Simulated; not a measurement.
Consider KMgF3 in the cubic perovskite structure (space group Pm-3m, No. 221).

```xyz
5
Lattice="4.0541 0.0000 0.0000 0.0000 4.0541 0.0000 0.0000 0.0000 4.0541" Properties=species:S:1:pos:R:3 pbc="T T T"
K      0.0000     0.0000     0.0000
Mg     2.0271     2.0271     2.0271
F      2.0271     0.0000     2.0271
F      0.0000     2.0271     2.0271
F      2.0271     2.0271     0.0000
```

Cartesian axes are those of the cell as printed.

The values are results of PBE (PAW; 420 eV plane waves; spin-orbit coupling left out), not measurements.

Strains are applied to the cell and any free atomic positions relax; under biaxial strain the out-of-plane vector relaxes too.

One change was made to it. Results:

```tsv
quantity	base	after
pressure (mean of the normal stresses, compression positive)	0.01 GPa	-0.90 GPa
shortest interatomic distance	3.831 bohr	3.849 bohr
electron mass	0.52 mₑ (at Γ)	0.52 mₑ (at Γ)
band gap	6.96 eV	6.85 eV
```

**Question.** Which of these changes matches the shifts?
(A) biaxial strain +2.00 %, plane normal [111], relaxed out of plane
(B) biaxial strain +1.50 %, plane normal [111], relaxed out of plane
(C) biaxial strain +2.50 %, plane normal [111], relaxed out of plane
(D) biaxial strain +0.50 %, plane normal [111], relaxed out of plane
(E) biaxial strain +1.00 %, plane normal [111], relaxed out of plane

**Answer.** E, biaxial strain +1.00 %, plane normal [111], relaxed out of plane. For comparison, the band gap in the other runs: biaxial strain +1.50 %, plane normal [111], relaxed out of plane gives 6.80 eV; biaxial strain +0.50 %, plane normal [111], relaxed out of plane gives 6.91 eV; biaxial strain +2.50 %, plane normal [111], relaxed out of plane gives 6.69 eV; biaxial strain +2.00 %, plane normal [111], relaxed out of plane gives 6.74 eV.

Masses are band curvatures over ±0.01 Å⁻¹ around the edge. Stability against distortions was not tested.
